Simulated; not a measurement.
Data:

```xyz
9
Lattice="6.5757 0.0000 0.0000 -3.2879 5.6948 0.0000 0.0000 0.0000 3.8978" Properties=species:S:1:pos:R:3 pbc="T T T"
Si     3.2879     0.0000     1.9489
Si    -1.6439     2.8474     3.2482
Si     1.6439     2.8474     0.6496
C      2.8461     1.6432     1.2993
C      3.7297     1.6432     2.5985
C      3.2879     2.4084     0.0000
C     -0.4418     4.0516     2.5985
C      0.0000     3.2864     0.0000
C      0.4418     4.0516     1.2993
```

No spin polarisation.

The values are results of r2SCAN (PAW; 500 eV plane waves; without spin-orbit coupling), not measurements. Settings: 6×6×9 k-points, 0.05 eV Fermi–Dirac smearing.

### Question
Predict the band gap, smallest direct gap and gap character.

### Answer
The band gap comes out as 1.43 eV. The smallest direct gap comes out as 1.70 eV and the gap character is indirect, Γ–A (29 % along) → L.

A substituted structure can be a hypothetical phase: it was relaxed in the symmetry of its start and not tested for stability.
